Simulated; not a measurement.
One pseudomorphic plane of X on fcc Ir (111), continuing the host's stacking (six planes of the host, 1x1 cell of 6.49 Å², clean work function 5.49 eV). ΔE counts an X atom from its bulk element (for Mn, an fcc-type layered antiferromagnet, not the stable α-Mn). E_seg is the energy of the plane on top less that of the same plane lying second, under one plane of the host, at equal numbers of atoms (made equal with bulk Ir); a negative value keeps X outside. χ is Pauling's electronegativity. These are constructed structures, held to the host's lattice; rows with a moment ran spin-polarised from parallel moments in the plane, the only order that a 1x1 cell holds, and a change of moment is part of their E_seg.

Computed with PBE (plane waves to 420 eV, PAW).

```
X      χ  ΔE (eV)  Δφ (eV)  E_seg (eV)  moment of the cell, X on top / second (μB)
--  ----  -------  -------  ----------  ------------------------------------------
Mn  1.55     0.08    -1.12        0.57                                   3.6 / 2.0
Nb  1.60    -0.07    -0.43        0.90                                           –
Al  1.61    -0.88    -1.03        0.80                                           –
Zn  1.65    -0.76    -1.00       -0.33                                           –
Ag  1.93    -0.20    -0.66       -0.87                                           –
Sn  1.96     0.49    -1.95       -1.21                                           –
Mo  2.16     0.09    -0.37        0.87                                           –
Pd  2.20    -0.32    -0.49       -0.56                                           –
Ru  2.20     0.17    -0.39        0.33                                           –
Os  2.20     0.34    -0.05        0.38                                           –
Rh  2.28    -0.12    -0.42       -0.06                                           –
Pt  2.28    -0.36     0.04       -0.58                                           –
W   2.36     0.24    -0.07        0.92                                           –
Au  2.54    -0.26    -0.18       -1.05                                           –
```

Work function. Over these 14 rows Δφ correlates with χ at r = 0.61. It runs from -1.95 eV (Sn) to 0.04 eV (Pt), that is from 3.54 to 5.53 eV in all.

Place. E_seg is below −0.05 eV, so that the full plane is lower on top, for Zn, Ag, Sn, Pd, Rh, Pt, Au; above 0.05 eV, so that it is lower under one plane of the host, for Mn, Nb, Al, Mo, Ru, Os, W.

ΔE is negative for Nb, Al, Zn, Ag, Pd, Rh, Pt, Au: there the strained plane on this host is lower than the bare face and X's own bulk. Alloying within the plane, relief of strain and larger cells were not tried.

Left out: 14 runs of this family that did not converge or found no flat vacuum level.
